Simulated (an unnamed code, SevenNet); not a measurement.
## Equilibrium lattice constant a of α-phase Li₃N at several levels of theory

No measured value is used here.

```
level (code)           value (Å)
---------------------  ---------
SevenNet-l3i5              3.652
LDA (unnamed code)               3.543
PBE (unnamed code)               3.634
rVV10 (unnamed code)             3.629
r²SCAN (unnamed code)                ?
r²SCAN+rVV10 (unnamed code)          ?
HSE06 (unnamed code)             3.595
Hartree–Fock (unnamed code)      3.607
```

Q: Fill in the missing entries.

A: 
- r²SCAN (unnamed code), value (Å): 3.610
- r²SCAN+rVV10 (unnamed code), value (Å): 3.604

Cutoffs and k meshes differ between the levels. The unnamed code's density-functional and Hartree–Fock values are scalar-relativistic unless marked +SOC, with PAW data made under PBE.

Machine-learned potentials (SevenNet-l3i5) are trained on DFT data: a solid inside that data is no test of them.
